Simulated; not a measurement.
For cubic perovskite TlCdF3, LDA (PAW) gives:

| Quantity | Result |
|---|---|
| lattice parameter a | 4.321 Å |
| bulk modulus | 80.3 GPa |
| cohesive energy | 3.99 eV/atom |
| band gap at the measured cell | 3.58 eV |

### Question
What does HSE06 (PAW) give for the same quantities?

### Answer

- lattice constant a: 4.448 Å (goes up by 2.9 %)
- bulk modulus: 61.7 GPa (shrinks by 23 %)
- cohesive energy: 3.14 eV/atom (falls by 0.85 eV/atom)
- band gap at the measured cell: 5.43 eV (rises by 1.85 eV)

Changes are worked out from the printed values.

Unless a cell is named, each level is at its own relaxed cell (LDA 16.13, HSE06 17.61 Å³/atom).

Levels without +SOC leave out spin–orbit coupling, which shifts energies and cells of such heavy elements.

Spin–orbit coupling is included only where a level's name says +SOC; with heavier elements it mostly lowers gaps and can invert bands. Density-functional gaps are differences of (generalised) Kohn–Sham levels.

The program's density-functional and Hartree–Fock values are scalar-relativistic unless marked +SOC, with PAW data made under PBE.
